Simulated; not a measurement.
## A computed series for WSi2: response to strain

Start from WSi2 (space group I4/mmm, No. 139; a = 3.2024 Å, c = 7.8177 Å; relaxed with 0.1 eV smearing). Axes: x, y, z lie along a, b, c of the conventional cell.

Strains are applied to the cell and any free atomic positions relax.

Method: PBEsol, spin-orbit coupling left out.

Candidates:
(a) tensor shear ε_xz = +1.71 %
(b) tensor shear ε_xz = +1.14 %
(c) tensor shear ε_xz = +0.57 %

Notes on the quantities. energy relative to the base: free energy F.

**Question.** Order them by energy relative to the base, highest first.

**Answer.** (a) tensor shear ε_xz = +1.71 % (+10 meV/atom), (b) tensor shear ε_xz = +1.14 % (+4.5 meV/atom), (c) tensor shear ε_xz = +0.57 % (+1.1 meV/atom)

Whether these cells are dynamically stable was not tested. The final runs are not spin-polarised.
